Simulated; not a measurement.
Start of a relaxation of (SiC)4/(GaN)10 zinc blende (110) superlattice on GaN (GaN held in this type, which need not be the stable form):

```
CELL_PARAMETERS angstrom
      3.21633     0.00000     0.00000
      0.00000     4.54853     0.00000
      0.00000     0.00000    22.10575
ATOMIC_POSITIONS crystal
  Si 0.00000 0.00000 0.00000
  C  0.50000 0.25000 0.00000
  Si 0.50000 0.50000 0.06813
  C  0.00000 0.75000 0.06813
  Si 0.00000 0.00000 0.13626
  C  0.50000 0.25000 0.13626
  Si 0.50000 0.50000 0.20438
  C  0.00000 0.75000 0.20438
  Ga 0.00000 0.00000 0.27482
  N  0.50000 0.25000 0.27482
  Ga 0.50000 0.50000 0.34757
  N  0.00000 0.75000 0.34757
  Ga 0.00000 0.00000 0.42032
  N  0.50000 0.25000 0.42032
  Ga 0.50000 0.50000 0.49307
  N  0.00000 0.75000 0.49307
  Ga 0.00000 0.00000 0.56582
  N  0.50000 0.25000 0.56582
  Ga 0.50000 0.50000 0.63857
  N  0.00000 0.75000 0.63857
  Ga 0.00000 0.00000 0.71132
  N  0.50000 0.25000 0.71132
  Ga 0.50000 0.50000 0.78406
  N  0.00000 0.75000 0.78406
  Ga 0.00000 0.00000 0.85681
  N  0.50000 0.25000 0.85681
  Ga 0.50000 0.50000 0.92956
  N  0.00000 0.75000 0.92956
```

Level of theory: PBE (plane waves to 420 eV, PAW). Scalar-relativistic, without spin–orbit coupling. Its k-point mesh 7×5×1, Fermi–Dirac width 0.01 eV.

Held fixed: cell quantities a, b, angles; free forces relaxed under 0.02 eV/Å.

Problem. What does it relax into, and how much energy is released?

Solution. The energy falls by 0.549 eV, and the end has space group Pmn2_1, which the start had and the run cannot lower.

```
CELL_PARAMETERS angstrom
      3.21633     0.00000     0.00000
      0.00000     4.54853     0.00000
      0.00000     0.00000    22.16879
ATOMIC_POSITIONS crystal
  Si 0.00000 0.98055 0.99890
  C  0.50000 0.21335 0.00059
  Si 0.50000 0.47091 0.06814
  C  0.00000 0.71747 0.06634
  Si 0.00000 0.97091 0.13624
  C  0.50000 0.21747 0.13804
  Si 0.50000 0.48055 0.20548
  C  0.00000 0.71335 0.20379
  Ga 0.00000 0.99591 0.27420
  N  0.50000 0.26451 0.27409
  Ga 0.50000 0.51299 0.34807
  N  0.00000 0.76351 0.34912
  Ga 0.00000 0.01345 0.42105
  N  0.50000 0.26337 0.42050
  Ga 0.50000 0.51361 0.49325
  N  0.00000 0.76347 0.49357
  Ga 0.00000 0.01344 0.56604
  N  0.50000 0.26347 0.56579
  Ga 0.50000 0.51344 0.63835
  N  0.00000 0.76347 0.63860
  Ga 0.00000 0.01361 0.71114
  N  0.50000 0.26347 0.71082
  Ga 0.50000 0.51345 0.78333
  N  0.00000 0.76337 0.78388
  Ga 0.00000 0.01299 0.85631
  N  0.50000 0.26351 0.85527
  Ga 0.50000 0.49591 0.93018
  N  0.00000 0.76451 0.93029
```
